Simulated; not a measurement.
Candidates (primitive cells; geometry: cell and atoms relaxed with PBE):
A. monolayer PtS$_{2}$, a = 3.575 Å, b = 3.575 Å, c = 18.793 Å, α = 90.00°, β = 90.00°, γ = 120.00°
B. monolayer ZrSe2, a = b = 3.799 Å, c = 19.100 Å, α = β = 90.00°, γ = 120.00°
C. monolayer HfS2, a = 3.652 Å, b = 3.652 Å, c = 18.938 Å, α = 90.00°, β = 90.00°, γ = 120.00°
D. monolayer SnO, a = b = 3.849 Å, c = 18.225 Å, α = β = γ = 90.00°

### Question
Rank these by band gap (highest first), as PBE, rigid bands gives it.

### Answer
D (3.03 eV), A (1.76 eV), C (1.31 eV), B (0.50 eV)

Spin-orbit coupling is left out.

All four are model free-standing layers, not matched to measured ones here.
